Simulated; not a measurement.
Native point defects in zinc-blende AlP, Al-rich limit (Δμ(Al) = 0.00 eV, Δμ(P) = -1.26 eV), Fermi level 1.50 eV above the valence-band maximum.

These are PBE, PAW (plane waves to 420 eV) values and carry that method's errors. Details: 64-site cell; 2×2×2 shifted k-points; host gap 1.63 eV; charged states image-corrected; finite-size errors of tenths of an eV; flagged in the runs: for some of the defects a doubtful potential alignment, a strain field that reaches the edge of the cell.

```csv
defect,charge,E_f at the VBM (eV)
P vacancy (broken-bond start),+1,1.71
P vacancy (broken-bond start),0,3.03
P interstitial [void with 4Al nearest],+1,3.65
P interstitial [void with 4Al nearest],0,4.69
P interstitial [void with 4Al nearest],−1,5.55
P on the Al site,+2,2.44
P on the Al site,+1,3.16
P on the Al site,0,4.22
```

Which of these defects is cheapest at this Fermi level, each in its lowest charge state (E_f = E_f(VBM) + q E_F)?

P vacancy (broken-bond start): q = 0, 3.03 + (0)(1.5) = 3.03 eV; P interstitial [void with 4Al nearest]: q = −1, 5.55 + (−1)(1.5) = 4.05 eV; P on the Al site: q = 0, 4.22 + (0)(1.5) = 4.22 eV. Not listed: Al interstitial, Al on the P site, Al vacancy, P interstitial started as a split pair with P, P on the Al site (broken-bond start), P vacancy. The cheapest of those listed is P vacancy (broken-bond start).
